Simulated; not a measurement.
A structure of Ge 3C slid on a shuffle plane off equilibrium:

```
CELL_PARAMETERS angstrom
      4.07294     0.00000     0.00000
     -2.03647     3.52727     0.00000
      0.00000     0.47030    19.95323
ATOMIC_POSITIONS crystal
  Ge 0.00000 0.00000 0.00000
  Ge 0.99167 0.98333 0.12500
  Ge 0.32222 0.64444 0.16667
  Ge 0.31389 0.62778 0.29167
  Ge 0.64444 0.28889 0.33333
  Ge 0.63611 0.27222 0.45833
  Ge 0.96667 0.93333 0.50000
  Ge 0.95833 0.91667 0.62500
  Ge 0.28889 0.57778 0.66667
  Ge 0.28056 0.56111 0.79167
  Ge 0.61111 0.22222 0.83333
  Ge 0.66944 0.33889 0.95833
```

Computed with PBE (plane waves to 420 eV, PAW). Spin–orbit coupling is left out. Its k-point mesh 12×12×2, Fermi–Dirac width 0.01 eV.

Task: What forces act on the atoms (eV/Å, in the order given)?

Result: 
| atom | Fx | Fy | Fz |
|---|---|---|---|
| Ge1 | 0.000 | 0.106 | 0.018 |
| Ge2 | 0.000 | -0.079 | 0.014 |
| Ge3 | 0.000 | 0.016 | 0.000 |
| Ge4 | 0.000 | -0.014 | 0.005 |
| Ge5 | 0.000 | 0.004 | -0.003 |
| Ge6 | 0.000 | -0.004 | 0.003 |
| Ge7 | 0.000 | 0.014 | -0.005 |
| Ge8 | 0.000 | -0.016 | 0.000 |
| Ge9 | 0.000 | 0.079 | -0.014 |
| Ge10 | 0.000 | -0.106 | -0.018 |
| Ge11 | 0.000 | 0.400 | 0.185 |
| Ge12 | 0.000 | -0.400 | -0.185 |
